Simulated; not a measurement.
Consider the reaction energy. Reaction: ZrO2 (P2₁/c) + 2 Cl2 (gas) → ZrCl4 (P2/c) + O2 (gas). The sign is products less reactants.

ZrCl4 (P2/c), 10 atoms in the cell, k-point mesh 6×6×6 on the run's own vectors.
```cif
data_Cl8Zr2
_chemical_formula_sum 'Zr2 Cl8'
_space_group_name_H-M_alt 'P2/c'
_space_group_IT_number 13
_space_group_name_Hall '-P 2yc'
_cell_length_a 6.34860
_cell_length_b 7.44890
_cell_length_c 6.21495
_cell_angle_alpha 90.000
_cell_angle_beta 108.588
_cell_angle_gamma 90.000
loop_
_space_group_symop_operation_xyz
  'x, y, z'
  '-x, -y, -z'
  '-x, y, -z+1/2'
  'x, -y, z+1/2'
loop_
_atom_site_label
_atom_site_type_symbol
_atom_site_symmetry_multiplicity
_atom_site_Wyckoff_symbol
_atom_site_fract_x
_atom_site_fract_y
_atom_site_fract_z
_atom_site_occupancy
Zr1 Zr 2 e 0.00000 0.16600 0.25000 1
Cl1 Cl 4 g 0.25621 0.36467 0.48141 1
Cl2 Cl 4 g 0.22876 0.10728 0.99618 1
```

ZrO2 (P2₁/c), 12 atoms in the cell, k-point mesh 8×8×6 on the run's own vectors.
```xyz
12
Lattice="5.1482 0.0000 -0.0003 0.0000 5.2329 0.0000 -0.8732 0.0000 5.2501" Properties=species:S:1:pos:R:3 pbc="T T T"
Zr     3.0339     5.0081     4.1485
Zr     1.2411     0.2248     1.1013
Zr     0.8046     2.3916     3.7264
Zr     3.4705     2.8413     1.5234
O     -0.3740     0.8579     4.4161
O      4.6491     4.3750     0.8337
O      4.2125     3.4744     3.4587
O      0.0626     1.7586     1.7911
O      2.8217     1.3492     0.1112
O      1.4533     3.8837     5.1386
O      1.8899     3.9657     2.5135
O      2.3852     1.2672     2.7363
```

An isolated O2 molecule (triplet) in a box of 11 × 11 × 13 Å.

An isolated Cl2 molecule (singlet) in a box of 11 × 11 × 14 Å.

Plane-wave PAW calculations with the program, its default PAW set, cutoff 420 eV. The structures are at rest with PBE+D3(BJ); other levels are single points on them. HSE06 runs on coarser k-point meshes, mended by the PBE difference between the two meshes. Neutral cells; Fermi-Dirac smearing of at most 0.05 eV in the solids, energies taken to zero width. The lattices are those relaxed with PBE+D3(BJ), so at other levels the solids can be strained, which adds to the spread. A dispersion term (D3(BJ), or D4 for r2SCAN) was computed beside these levels and is taken off wherever the name lacks it. Static lattices, no vibrational contributions. No structure search was made; lower ones may exist.

Problem. Estimate the value that PBE returns for this input.

Solution. 1.02 eV, for ZrO2 (P2₁/c) + 2 Cl2 (gas) → ZrCl4 (P2/c) + O2 (gas).

Problem. List the value at the remaining levels and say how far they part.

Solution. 
```csv
Functional,value (eV),less PBE
PBE+D3(BJ),0.79,-0.23
HSE06,0.98,-0.04
```

The levels shown span 0.23 eV, from PBE+D3(BJ) (0.79) to PBE (1.02).
